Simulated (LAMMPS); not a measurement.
One boundary with several potentials: a symmetric tilt boundary about [001] in Cu (fcc), boundary plane (950) of one grain on (9-50) of the other, Σ53. Each row is the lowest-energy structure found from 60 starts. The cell was three lattice constants long along the tilt axis for AlCu.eam.alloy and smf7, but only one for the universal-3 set, so the small differences between rows may come partly from the cell and the search, not from the potentials alone.

Interatomic potentials used:
- EAM-type AlCu.eam.alloy: classical force field (static), pair style eam/alloy, file AlCu.eam.alloy (LAMMPS); Cai and Ye, Phys Rev B, 54, 8398-8410 (1996)
- EAM-type smf7: classical force field (static), pair style eam, the elements' _smf7.eam files (smf7) (LAMMPS); Foiles, Phys Rev B 32, 7685 (1985)
- EAM-type universal-3 set of Foiles, Baskes and Daw: classical force field (static), pair style eam, the elements' _u3.eam files (universal-3 set of Foiles, Baskes and Daw) (LAMMPS); Foiles et al, Phys Rev B, 33, 7983 (1986)

```tsv
potential	energy	excess volume	lattice constant
EAM-type AlCu.eam.alloy	0.888 J/m²	0.30 Å	3.615 Å
EAM-type smf7	0.881 J/m²	0.29 Å	3.615 Å
EAM-type universal-3 set of Foiles, Baskes and Daw	0.896 J/m²	0.27 Å	3.615 Å
```
